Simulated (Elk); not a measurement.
Input and output of a self-consistent single point for Te2Pt (P-3m1, 3 atoms in the cell) (Elk).

Method: PBE, all-electron FP-LAPW, Elk's shipped species files, default APW+lo basis (Elk 10.2.4).

The change in words: lattice scaled by 0.98. Reference geometry:
```xyz
3
Lattice="4.0356 0.0000 0.0000 -2.0178 3.4950 0.0000 0.0000 0.0000 5.4631" Properties=species:S:1:pos:R:3 pbc="T T T"
Te     2.0178     1.1650     4.1020
Te     0.0000     2.3300     1.3611
Pt     0.0000     0.0000     0.0000
```

Reference input (self-consistent single point, DFT, PBE, all-electron FP-LAPW, Elk's shipped species files, default APW+lo basis): xctype = 20; swidth = 0.00367493 Ha; ngridk = 9 9 6; rmtscf = 0.89; maxscl = 100. This run's input differs from it in these lines:

```diff
@@ -16,5 +16,5 @@
 avec
-    7.6262516181   -0.0000002460    0.0000000000
-   -3.8131255960    6.6045277599    0.0000000000
-    0.0000000000    0.0000000000   10.3237627914
+    7.4737267081    0.0000000977    0.0000000000
+   -3.7368634387    6.4724371413    0.0000000000
+    0.0000000000    0.0000000000   10.1172875356
```

Output, abridged:

```
│ Self-consistent loop started │
│ Loop number : 1 │
 total energy                :     -32035.6404613
│ Loop number : 2 │
 total energy                :     -32036.5423178
RMS change in Kohn-Sham potential (target) :   0.2377803993     (  0.1000000000E-05)
Absolute change in total energy (target)   :   0.9018564933     (  0.1000000000E-03)
│ Loop number : 3 │
 total energy                :     -32037.2897446
RMS change in Kohn-Sham potential (target) :   0.2235108137     (  0.1000000000E-05)
Absolute change in total energy (target)   :   0.9728909036     (  0.1000000000E-03)
│ Loop number : 4 │
   [... lines left out ...]
Absolute change in total energy (target)   :   0.2467812657E-02 (  0.1000000000E-03)
│ Loop number : 13 │
 total energy                :     -32040.8584598
RMS change in Kohn-Sham potential (target) :   0.1439948465E-05 (  0.1000000000E-05)
Absolute change in total energy (target)   :   0.6838655063E-03 (  0.1000000000E-03)
│ Loop number : 14 │
 total energy                :     -32040.8585625
RMS change in Kohn-Sham potential (target) :   0.1583828313E-06 (  0.1000000000E-05)
Absolute change in total energy (target)   :   0.6828348705E-04 (  0.1000000000E-03)
Convergence targets achieved

│ Loop number : 15 │

Energies :
 Fermi                       :     0.325735967808
 total energy                :     -32040.8585974

Density of states at Fermi energy :    30.44385473
 (states/Hartree/unit cell)

Estimated indirect band gap :   0.6064010837E-03
 from k-point     40 to k-point     30
Estimated direct band gap   :   0.1235689795E-01
 at k-point     38

Charges :
 core                        :    120.0000000
 valence                     :    62.00000000
 interstitial                :    7.238688196
 muffin-tins (core leakage)
  species :    1 (Te)
   atom    1                 :    49.06279835     (  0.1981355979E-02)
   atom    2                 :    49.06279835     (  0.1981355979E-02)
  species :    2 (Pt)
   atom    1                 :    76.63571511     (  0.7996966954E-03)
 total in muffin-tins        :    174.7613118
 total calculated charge     :    181.9881799
 total charge                :    182.0000000
 error                       :   0.1182012862E-01

│ Self-consistent loop stopped │
```

The run converged in 15 iterations. The count includes the last loop, which Elk runs after its targets are met. Against the reference run the free energy goes up by 52.7 meV/atom.

The starting cell comes from a database of computed structures (which also holds hypothetical and non-ambient phases and stackings), without a prior relaxation at this level. Its lattice was rescaled by a random factor within 2.5 % of one. For this run, on top of that: lattice scaled by 0.98. Spin-orbit coupling is off. Spin polarisation is off. Values depend on the basis (sphere radii, cutoffs, local orbitals), which need not be converged. The log's line on a gap gives a spacing of levels on this mesh, which the program prints for metals too.
